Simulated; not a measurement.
The parent structure is Ni in the fcc (Cu type) structure (space group Fm-3m, No. 225; a = 3.4628 Å; ferromagnetic).

The other end (x = 1) is Fe in the fcc (Cu type) structure (space group Fm-3m, No. 225; non-magnetic): 9.87 Å³/atom, gap zero; this end may not be an ambient phase.

Calculations: PBEsol (plane waves to 420 eV, PAW, scalar-relativistic without spin-orbit coupling).

Fe replaces a fraction x of Ni; each row is one arrangement (x, atoms in the cell, starting space group or random), fully relaxed.

One change was made to it. Results:

The largest site moment rises by 2.10 μB to 2.75 μB; the mixing energy comes out as -0.08 eV/atom (to 0.01 eV only: unlike meshes or grids); the deviation of the volume from the linear (Vegard-type) interpolation amounts to +3.3 %.

Q: Which of these changes matches the shifts?
A. x(Fe) = 0.75, 4 atoms, Cmmm
B. x(Fe) = 0.25, 4 atoms, I4/mmm
C. x(Fe) = 0.75, 4 atoms, P4/mmm

A: B, x(Fe) = 0.25, 4 atoms, I4/mmm. For comparison, the mixing energy in the other runs: x(Fe) = 0.75, 4 atoms, Cmmm gives +0.02 eV/atom; x(Fe) = 0.75, 4 atoms, P4/mmm gives -0.03 eV/atom.

The magnetic state is the one reached from the starting moments; the real material's order can differ, and small cells can't hold many antiferromagnetic ones. These are small ordered cells, not random alloys; other orderings at the same x differ. Whether these cells are dynamically stable was not tested. Seeded moments were not kept for Ni → Fe, x(Fe) = 0.75, 4 atoms, Cmmm and x(Fe) = 0.75, 4 atoms, P4/mmm. Spin-polarised in the final run: FeNi3, base and Fe3Ni; the other runs are not. This is not the structure that Fe has at room temperature and ambient pressure.

The program is a code for electronic structure.
